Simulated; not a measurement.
**HfO2: 5 layers**

The reference is HfO2 in the fluorite structure (space group Fm-3m, No. 225; a = 5.0981 Å). Axes: x, y, z lie along the cube axes.

Modification: a free-standing slab of 5 layers (15 atoms, 3 a layer) is cut normal to [111], with 15 Å of vacuum and the in-plane cell held at bulk.

Calculations: PBE (plane waves to 420 eV, PAW, no spin-orbit coupling), earlier PAW set. Settings: 11×11×1 k-points, 0.05 eV Fermi–Dirac smearing, for the changed cell.

```csv
quantity,base,changed,shift
layer's space group (with vacuum),–,P-3m1 (No. 164),–
shortest interatomic distance,2.208 Å,2.147 Å,-0.061 Å
band gap,3.75 eV,3.94 eV,+0.19 eV
gap character,–,direct at M,–
excess energy per area of both faces (slab less bulk energy over the cell's area: twice a surface energy),–,1.74 J/m²,–
thickness between the outermost nuclei,–,13.27 Å,–
change of the spacing d23 from its bulk value of 0.736 Å,–,0.0 %,–
```

Cost of the whole job for the changed cell (relaxation, final SCF and bands): roughly 6 core-minutes.

The excess energy carries the mismatch between the slab's and the bulk's meshes. With Hf present, leaving out spin-orbit coupling can change the band edges. Stability against distortions was not tested. This is not the structure that HfO2 has at room temperature and ambient pressure. k-point labels follow each cell's own Brillouin zone.

The program is a code for electronic structure.
